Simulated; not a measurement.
A structure of (Ta,Nb)ON alloy cell Nb3TaN4O4 (baddeleyite start) off equilibrium:

```yaml
crystal:
  lattice:
    - [4.16106, 5.09034, 5.18078]
    - [-4.16537, 5.09586, -5.18275]
    - [-5.91885, 5.09460, 5.17973]
  atoms:
    - { symbol: Nb, position: [0.37133, 0.36768, 0.71215] }
    - { symbol: Ta, position: [0.37144, 0.86890, 0.21192] }
    - { symbol: Nb, position: [0.87147, 0.36629, 0.21177] }
    - { symbol: Ta, position: [0.86979, 0.86923, 0.71240] }
    - { symbol: Nb, position: [0.62720, 0.63256, 0.28800] }
    - { symbol: Nb, position: [0.62717, 0.13372, 0.78861] }
    - { symbol: Nb, position: [0.12707, 0.63207, 0.78790] }
    - { symbol: Ta, position: [0.12830, 0.13039, 0.28802] }
    - { symbol: Nb, position: [0.82958, 0.58376, 0.53755] }
    - { symbol: Ta, position: [0.83107, 0.08288, 0.03883] }
    - { symbol: Nb, position: [0.32813, 0.58339, 0.03860] }
    - { symbol: Nb, position: [0.32781, 0.08321, 0.53970] }
    - { symbol: Nb, position: [0.17095, 0.41537, 0.46139] }
    - { symbol: Nb, position: [0.17134, 0.91480, 0.96035] }
    - { symbol: Nb, position: [0.67136, 0.41554, 0.96206] }
    - { symbol: Nb, position: [0.67121, 0.91563, 0.46055] }
    - { symbol: N, position: [0.59620, 0.38587, 0.76175] }
    - { symbol: N, position: [0.59599, 0.88616, 0.26060] }
    - { symbol: N, position: [0.09640, 0.38697, 0.26116] }
    - { symbol: N, position: [0.09409, 0.88538, 0.76263] }
    - { symbol: N, position: [0.40246, 0.61222, 0.23883] }
    - { symbol: N, position: [0.40209, 0.11388, 0.73772] }
    - { symbol: N, position: [0.90215, 0.61277, 0.73912] }
    - { symbol: N, position: [0.90570, 0.11364, 0.23714] }
    - { symbol: N, position: [0.39833, 0.35860, 0.48856] }
    - { symbol: N, position: [0.39671, 0.85875, 0.98936] }
    - { symbol: N, position: [0.89679, 0.35514, 0.98841] }
    - { symbol: N, position: [0.89855, 0.85904, 0.48875] }
    - { symbol: N, position: [0.60211, 0.64154, 0.51156] }
    - { symbol: N, position: [0.60027, 0.14030, 0.01183] }
    - { symbol: N, position: [0.10117, 0.64037, 0.01171] }
    - { symbol: N, position: [0.10247, 0.14093, 0.51095] }
    - { symbol: O, position: [0.19951, 0.49618, 0.63875] }
    - { symbol: O, position: [0.19966, 0.99573, 0.14028] }
    - { symbol: O, position: [0.69941, 0.49655, 0.13840] }
    - { symbol: O, position: [0.70069, 0.99672, 0.63932] }
    - { symbol: O, position: [0.80222, 0.50503, 0.36018] }
    - { symbol: O, position: [0.80542, 0.00728, 0.85991] }
    - { symbol: O, position: [0.30185, 0.50467, 0.86059] }
    - { symbol: O, position: [0.30098, 0.00406, 0.35951] }
    - { symbol: O, position: [0.88600, 0.84010, 0.11137] }
    - { symbol: O, position: [0.88559, 0.33916, 0.61112] }
    - { symbol: O, position: [0.38502, 0.83858, 0.61123] }
    - { symbol: O, position: [0.38302, 0.33596, 0.11175] }
    - { symbol: O, position: [0.11479, 0.16174, 0.89114] }
    - { symbol: O, position: [0.11731, 0.66467, 0.38824] }
    - { symbol: O, position: [0.61489, 0.16145, 0.38911] }
    - { symbol: O, position: [0.61692, 0.66514, 0.88922] }
```

Level of theory: PBE (plane waves to 420 eV, PAW). Spin–orbit coupling is left out; the runs are not spin-polarised. Its k-point mesh 3×3×3, Fermi–Dirac width 0.01 eV.

Problem. What forces act on the atoms (eV/Å, in the order given), and what is the pressure?

Solution. 
```tsv
atom	Fx	Fy	Fz
Nb1	-0.067	0.001	0.298
Ta2	-0.077	-0.088	0.324
Nb3	-0.155	0.116	0.214
Ta4	-0.063	-0.015	0.381
Nb5	0.089	-0.051	-0.193
Nb6	0.163	-0.045	-0.253
Nb7	0.149	-0.020	-0.233
Ta8	0.135	0.083	-0.327
Nb9	0.083	0.042	-0.308
Ta10	0.148	-0.096	-0.268
Nb11	0.103	0.038	-0.293
Nb12	0.149	0.080	-0.271
Nb13	-0.106	0.055	0.261
Nb14	-0.230	0.008	0.277
Nb15	-0.166	-0.111	0.193
Nb16	-0.150	0.007	0.247
N17	-0.064	-0.119	0.085
N18	-0.168	-0.039	0.421
N19	-0.077	-0.248	0.259
N20	0.019	0.030	0.270
N21	0.084	0.243	-0.212
N22	0.115	0.219	-0.036
N23	0.068	0.243	-0.179
N24	-0.031	-0.080	-0.246
N25	0.090	-0.215	-0.127
N26	0.277	-0.351	-0.209
N27	-0.045	0.145	-0.336
N28	0.202	-0.363	-0.185
N29	-0.080	0.191	0.092
N30	-0.058	0.323	0.133
N31	-0.058	0.157	0.063
N32	-0.223	0.313	0.169
O33	0.015	-0.216	0.085
O34	0.123	-0.314	0.006
O35	0.079	-0.229	0.097
O36	0.017	-0.249	0.039
O37	-0.049	0.194	-0.045
O38	-0.069	0.082	-0.137
O39	-0.062	0.222	-0.059
O40	-0.175	0.324	-0.009
O41	0.002	-0.282	-0.010
O42	-0.048	-0.247	-0.102
O43	-0.072	-0.267	-0.068
O44	0.106	-0.034	-0.154
O45	0.152	0.274	0.034
O46	-0.092	0.026	0.135
O47	0.082	0.243	0.044
O48	-0.064	0.019	0.134
```

Pressure: -4.46 GPa.
